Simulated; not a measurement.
Antifluorite K2O was calculated with r²SCAN0 (plane waves, PAW).

Run with plane-wave cutoff 520 eV, 8×8×8 k mesh, Fermi–Dirac smearing 0.01 eV, scalar-relativistic PAW data made under PBE.

Computed at the level's own relaxed cell.

Question: Predict the equilibrium volume per atom, bulk modulus B0 and pressure derivative B′ of the bulk modulus.

Answer: 
- equilibrium volume per atom: 21.11 Å³/atom
- bulk modulus B0: 34.9 GPa
- pressure derivative B′ of the bulk modulus: 4.5

Measured, for comparison: equilibrium volume per atom 22.26 Å³/atom (temperature not stated, no zero-point or thermal correction; as tabulated in Syrotyuk et al. (2015), arXiv:1510.06546). Computed (rounded) less measured: equilibrium volume per atom -5.2 %.

Computed values are for the static lattice.

The result took about 21 core-minutes (a rough figure).

The program is an electronic-structure code.
